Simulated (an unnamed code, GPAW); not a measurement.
An unnamed-code input for a self-consistent single point of a sheet of CdI₂ (3 atoms in the cell) (DFT, PBE, plane waves, default PAW files):

Unnamed-code input:
```yaml
crystal:
  lattice:
    - [4.24000000, 0.00000000, 0.00000000]
    - [-2.12000000, 3.67194800, 0.00000000]
    - [0.00000000, 0.00000000, 17.44735600]
  atoms:
    - { symbol: Cd, position: [0.03414700, 0.01670000, 0.50452500] }
    - { symbol: I, position: [0.30268200, 0.64991300, 0.59448300] }
    - { symbol: I, position: [0.66317100, 0.33338600, 0.40099200] }
basis:
  ecutwfc: 420.0
kpoints:
  mp_grid:
    grid: [6, 6, 1]
hamiltonian:
  xc: pbe
  pseudopotentials:
    kind: paw
scf:
  occupations:
    method: fermi_dirac
    width: 0.1
output:
  forces: true
  eigenvalues: true
  stress: true
```

Problem. Translate this input to GPAW.

Solution. One input that does it (others would too):

```python
from ase import Atoms
from ase.units import GPa
from gpaw import GPAW

atoms = Atoms(['Cd', 'I', 'I'],
              cell=[[4.240000, 0.000000, 0.000000],
                    [-2.120000, 3.671948, 0.000000],
                    [0.000000, 0.000000, 17.447356]],
              scaled_positions=[[0.034147, 0.016700, 0.504525],
                                [0.302682, 0.649913, 0.594483],
                                [0.663171, 0.333386, 0.400992]],
              pbc=True)

calc = GPAW(mode={'name': 'pw', 'ecut': 600},
            xc='PBE',
            kpts={'size': (6, 6, 1), 'gamma': True},
            occupations={'name': 'fermi-dirac', 'width': 0.1},
            nbands=-7,
            symmetry={'symmorphic': False, 'tolerance': 0.0005},
            maxiter=150,
            txt='-')

atoms.calc = calc

energy = atoms.get_potential_energy()
print('Energy (eV):', round(energy, 6))
forces = atoms.get_forces()
print('Forces (eV/Ang):')
print(forces.round(5))
stress = atoms.get_stress()
print('Stress (GPa, Voigt):', (stress / GPa).round(4))
```

Basis, cutoffs, solver keys and any potentials are the target program's own. This input uses DFT PBE, plane waves, GPAW PAW datasets PBE (gpaw-data 1.0.1).

The starting cell was generated: these elements placed on a structure prototype, without a prior relaxation; it need not be a known phase or ordering of this composition. Its atoms were displaced at random.
